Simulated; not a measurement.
Start from WC (space group P-6m2, No. 187; a = 2.922 Å, c = 2.846 Å; relaxed with 0.1 eV smearing). Axes: x lies along a and z along c of the hexagonal cell.

The values are results of Kohn–Sham DFT with the PBE functional, run with PAW and 420 eV plane waves, no spin-orbit coupling, not measurements.

Strains are applied to the cell and any free atomic positions relax; under biaxial strain the out-of-plane vector relaxes too.

One change was made to it. Results:

The pressure (mean of the normal stresses, compression positive) goes from zero to 61.6 GPa; the band gap stays zero.

Problem. Which of these changes matches the shifts?
(A) uniaxial strain ε_xx = +2.00 %
(B) strain tensor (xx, yy, zz, yz, xz, xy) = (+2.30, −2.96, −0.93, −0.64, −0.07, +0.21) %
(C) uniaxial strain ε_zz = −1.05 %
(D) isotropic strain −4.02 %
(E) biaxial strain −1.34 %, plane normal [001], relaxed out of plane

Solution. D, isotropic strain −4.02 %. For comparison, the pressure in the other runs: biaxial strain −1.34 %, plane normal [001], relaxed out of plane gives 8.2 GPa; uniaxial strain ε_zz = −1.05 % gives 4.7 GPa; uniaxial strain ε_xx = +2.00 % gives -6.9 GPa; strain tensor (xx, yy, zz, yz, xz, xy) = (+2.30, −2.96, −0.93, −0.64, −0.07, +0.21) % gives 7.3 GPa.

Whether these cells are dynamically stable was not tested. All final runs are without spin polarisation.
